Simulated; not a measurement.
# The (0001) surface of hexagonal (lonsdaleite) Si in its 1x1 cell, outermost plane spacing 0.80 Å in the ideal cut

Method: r2SCAN, at the PBE geometry (plane waves to 500 eV, PAW).

Model: 10-atom slab, 13.5 Å thick at the start, 8x8x1 mesh, Fermi-Dirac 0.025 eV, dipole correction, single point; on the structure that PBE left under its start's symmetry; no spin (no spin-polarised run to compare, though such a face may carry moments), no spin-orbit, no U. The slab shows no gap over 0.04 eV on its mesh.

```json
{
 "surface energy (mean of both faces)": "1.82 J/m²",
 "work_function_of_the_top_face": "4.79 eV",
 "cost": "about 17 core-seconds (a rough figure)"
}
```
